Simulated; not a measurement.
## fcc Pt (0 0 1) on tetragonal KNbO3 (0 0 1) (film strained to the substrate, started from cuts of the bulks and a machine-learned relaxation)

A periodic stack without vacuum, fcc Pt (0 0 1) on tetragonal KNbO3 (0 0 1) (film strained to the substrate, started from cuts of the bulks and a machine-learned relaxation): substrate slab K4Nb4O12, film Pt12, surface cells [[0, 1], [-1, 0]] and [[0, -1], [2, 1]], film strained by +0.6 and +0.6 %, outermost planes NbO/KO and Pt/Pt as cut, which need not be the usual terminations and can put a slab off its formula.

The start was prepared with a machine-learned potential, and the result is one local minimum, with the in-plane cell held and forces under 0.04 eV/Å; the film can end far from its bulk form.

These are PBE (plane waves to 420 eV, PAW) values and carry that method's errors. Spin–orbit coupling is left out; the runs are not spin-polarised; PBE gaps are too small against experiment. Its k-point mesh 8×8×1, Fermi–Dirac width 0.05 eV.

The interface area is 15.9 Å² and the period comes out as 31.33 Å. The gaps between the outermost planes at the two interfaces comes out as 3.35 and 2.18 Å and the Nb–Pt contacts across the interfaces within 1.22 times the sum of covalent radii comes out as 4, mean 3.10 Å. The K–Pt contacts across the interfaces within 1.22 times the sum of covalent radii is 3, mean 3.85 Å and the O–Pt contacts across the interfaces within 1.22 times the sum of covalent radii comes out as 2, mean 2.18 Å.

```
CELL_PARAMETERS angstrom
      3.99281    -0.00085     0.05109
     -0.00038     3.99212     0.09184
     -0.58989     0.71956    31.34759
ATOMIC_POSITIONS crystal
  K  0.58883 0.56103 0.11087
  Nb 0.08655 0.08788 0.03898
  O  0.08620 0.59004 0.03294
  O  0.58604 0.09018 0.03293
  O  0.08898 0.06686 0.09680
  K  0.58984 0.50447 0.25295
  Nb 0.08408 0.02870 0.18212
  O  0.09684 0.54177 0.17231
  O  0.59524 0.04311 0.17227
  O  0.09085 0.01166 0.23934
  K  0.59874 0.44571 0.39585
  Nb 0.09746 0.96971 0.32483
  O  0.08966 0.48653 0.31485
  O  0.59040 0.98831 0.31493
  O  0.09743 0.95395 0.38203
  K  0.60266 0.38272 0.54315
  Nb 0.10033 0.91316 0.46796
  O  0.10190 0.42664 0.45817
  O  0.60153 0.92871 0.45823
  O  0.10365 0.89639 0.52513
  Pt 0.57249 0.20845 0.71144
  Pt 0.07240 0.70821 0.71140
  Pt 0.06974 0.23093 0.65017
  Pt 0.56979 0.73078 0.65026
  Pt 0.57769 0.16212 0.83630
  Pt 0.07766 0.66208 0.83629
  Pt 0.07510 0.18514 0.77370
  Pt 0.57503 0.68528 0.77382
  Pt 0.58390 0.11565 0.96320
  Pt 0.08392 0.61549 0.96321
  Pt 0.08058 0.13916 0.89894
  Pt 0.58058 0.63916 0.89892
```
